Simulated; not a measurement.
We consider MgB₄ (Pnma, No. 62), described by r²SCAN+rVV10 (plane waves, PAW).

Run with plane-wave cutoff 500 eV, 8×10×6 k mesh (along the axes of the cell as run), Fermi–Dirac smearing 0.05 eV, scalar-relativistic PAW data made under PBE.

Cell (relaxed at this level):

```
MgB4
1.0
    5.47334     0.00000     0.00000
    0.00000     4.37753     0.00000
    0.00000     0.00000     7.39454
Mg B
4 16
Direct
  0.45627   0.75000   0.63877
  0.54373   0.25000   0.36123
  0.04373   0.25000   0.13877
  0.95627   0.75000   0.86123
  0.77909   0.75000   0.15227
  0.22091   0.25000   0.84773
  0.72091   0.25000   0.65227
  0.27909   0.75000   0.34773
  0.94784   0.75000   0.35218
  0.05216   0.25000   0.64782
  0.55216   0.25000   0.85218
  0.44784   0.75000   0.14782
  0.36676   0.94192   0.93731
  0.63324   0.05808   0.06269
  0.13324   0.05808   0.43731
  0.86676   0.94192   0.56269
  0.86676   0.55808   0.56269
  0.13324   0.44192   0.43731
  0.63324   0.44192   0.06269
  0.36676   0.55808   0.93731
```

Task: Predict the band gap.

Result: 
- band gap = 0.45 eV (on the SCF k mesh)

Computed values are for the static lattice.
